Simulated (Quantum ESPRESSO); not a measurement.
The steps of a band-structure calculation for Sc4C3 (I-43d, 14 atoms in the cell) with Quantum ESPRESSO.

Method of the run: LDA (PW92), PseudoDojo standard norm-conserving (LDA) pseudopotentials (plane waves; Quantum ESPRESSO 7.5).

Step 1 (scf):

```fortran
&CONTROL
   calculation = 'scf'
   outdir = './work'
   pseudo_dir = './'
   verbosity = 'high'
   tprnfor = .true.
   tstress = .true.
/
&SYSTEM
   ibrav = 3
   celldm(1) = 13.84864625
   nat = 14
   ntyp = 2
   ecutwfc = 85
   occupations = 'smearing'
   smearing = 'gaussian'
   degauss = 0.0036749
   nbnd = 62
/
&ELECTRONS
   conv_thr = 1.0d-9
/
ATOMIC_SPECIES
Sc    44.9559  Sc.upf
C     12.0110  C.upf
ATOMIC_POSITIONS {crystal}
Sc   -0.09886000    0.50000000    0.00000000
Sc   -0.50000000    0.00000000   -0.59886000
Sc    0.00000000    0.09886000   -0.50000000
Sc   -0.90114000    0.90114000   -0.90114000
Sc   -0.40114000    0.40114000   -0.40114000
Sc    0.00000000    0.59886000   -0.50000000
Sc   -0.50000000    0.00000000   -0.09886000
Sc   -0.59886000    0.50000000    0.00000000
C    -0.87500000    0.25000000   -0.12500000
C    -0.75000000    0.37500000   -0.62500000
C    -0.62500000    0.75000000   -0.37500000
C    -0.25000000    0.12500000   -0.87500000
C    -0.12500000    0.87500000   -0.25000000
C    -0.37500000    0.62500000   -0.75000000
K_POINTS {automatic}
5 5 5  1 1 1
```

Step 2 (bands):

```fortran
&CONTROL
   calculation = 'bands'
   outdir = './work'
   pseudo_dir = './'
   verbosity = 'high'
/
&SYSTEM
   ibrav = 3
   celldm(1) = 13.84864625
   nat = 14
   ntyp = 2
   ecutwfc = 85
   occupations = 'smearing'
   smearing = 'gaussian'
   degauss = 0.0036749
   nbnd = 69
/
&ELECTRONS
   conv_thr = 1.0d-9
   startingwfc = 'random'
   diago_thr_init = 1.0d-6
/
ATOMIC_SPECIES
Sc    44.9559  Sc.upf
C     12.0110  C.upf
ATOMIC_POSITIONS {crystal}
Sc   -0.09886000    0.50000000    0.00000000
Sc   -0.50000000    0.00000000   -0.59886000
Sc    0.00000000    0.09886000   -0.50000000
Sc   -0.90114000    0.90114000   -0.90114000
Sc   -0.40114000    0.40114000   -0.40114000
Sc    0.00000000    0.59886000   -0.50000000
Sc   -0.50000000    0.00000000   -0.09886000
Sc   -0.59886000    0.50000000    0.00000000
C    -0.87500000    0.25000000   -0.12500000
C    -0.75000000    0.37500000   -0.62500000
C    -0.62500000    0.75000000   -0.37500000
C    -0.25000000    0.12500000   -0.87500000
C    -0.12500000    0.87500000   -0.25000000
C    -0.37500000    0.62500000   -0.75000000
K_POINTS {crystal_b}
8
  0.00000000   0.00000000   0.00000000   9  ! G
 -0.50000000  -0.50000000  -0.50000000   6  ! H
  0.00000000   0.00000000  -0.50000000   6  ! N
  0.00000000   0.00000000   0.00000000   7  ! G
 -0.25000000   0.25000000  -0.25000000   7  ! P
 -0.50000000  -0.50000000  -0.50000000   1  ! H
 -0.25000000   0.25000000  -0.25000000   4  ! P
  0.00000000   0.00000000  -0.50000000   1  ! N
```

Step 3 (bands.x):

```fortran
&BANDS
   outdir = './work'
   filband = 'bands.dat'
   lsym = .false.
/
```

Output of bands (abridged):

```
     Atomic positions and unit cell read from directory:
     ./work/pwscf.save/
     G-vector sticks info
     --------------------
     sticks:   dense  smooth     PW     G-vecs:    dense   smooth      PW
     Sum        3681    3681   1019               140633   140633   20377

     bravais-lattice index     =            3
     lattice parameter (alat)  =      13.8486  a.u.
     unit-cell volume          =    1327.9813 (a.u.)^3
   [... lines left out ...]
   -16.5622 -16.5622 -16.5622 -16.5563 -16.5563 -16.5242 -16.3201 -16.3201
   -16.3201 -16.2608 -16.2608 -16.2336 -16.2336 -16.2336 -16.1918 -16.1396
   -16.1396 -16.1396 -16.1308 -16.1308 -16.1308 -16.0666 -16.0666 -16.0666
     0.7232   2.4088   2.4088   2.4088   2.7744   2.7744   7.3003   7.3003
     7.3003   8.2672   8.2672   8.2672   8.4636   9.2745   9.2745   9.2745
     9.2803   9.2803   9.4632   9.4632   9.4632  11.1653  11.1653  11.1653
    11.4612  11.4612  12.1166  12.1810  12.1810  12.1810  13.1999  13.1999
    13.1999  13.4141  13.4141  13.7352  13.7353

          k = 0.0000 0.0000-0.1111 ( 17625 PWs)   bands (ev):

   -37.4026 -37.3208 -37.3169 -37.3169 -37.3161 -37.3024 -37.3013 -37.3013
   -16.5658 -16.5583 -16.5583 -16.5509 -16.5481 -16.5224 -16.3389 -16.3200
   -16.3200 -16.2630 -16.2415 -16.2387 -16.2387 -16.2352 -16.1938 -16.1394
   -16.1390 -16.1390 -16.1320 -16.1296 -16.1296 -16.0725 -16.0674 -16.0674
     0.7518   2.4047   2.4047   2.4050   2.7497   2.7698   7.2853   7.2853
     7.3519   8.1257   8.3163   8.3163   8.6015   9.2208   9.2399   9.2592
     9.2592   9.3321   9.4825   9.4942   9.4942  10.8473  11.0690  11.0690
    11.4722  11.7150  12.0205  12.2613  12.2613  12.2987  13.1631  13.1632
    13.1632  13.3979  13.4420  13.6386  13.7500

   [... 39 blocks of this kind left out ...]
```

Output of bands.x (abridged):

```
     Reading xml data from directory:

     ./work/pwscf.save/

     G-vector sticks info
     --------------------
     sticks:   dense  smooth     PW     G-vecs:    dense   smooth      PW
     Sum        3681    3681   1019               140633   140633   20377

     Reading collected, re-writing distributed wavefunctions
     high-symmetry point:  0.0000 0.0000 0.0000   x coordinate   0.0000
     high-symmetry point:  0.0000 0.0000-1.0000   x coordinate   1.0000
     high-symmetry point:  0.0000 0.5000-0.5000   x coordinate   1.7071
     high-symmetry point:  0.0000 0.0000 0.0000   x coordinate   2.4142
     high-symmetry point: -0.5000 0.5000-0.5000   x coordinate   3.2802
     high-symmetry point:  0.0000 0.0000-1.0000   x coordinate   4.1463
     high-symmetry point: -0.5000 0.5000-0.5000   x coordinate   4.1463
     high-symmetry point:  0.0000 0.5000-0.5000   x coordinate   4.6463

     Plottable bands (eV) written to file bands.dat.gnu
     Bands written to file bands.dat

   JOB DONE.
```

The gap along the path is 0.30 eV.

The starting cell comes from a database of computed structures (which also holds hypothetical and non-ambient phases and stackings), without a prior relaxation at this level. Its lattice was rescaled by a random factor within 2.5 % of one.
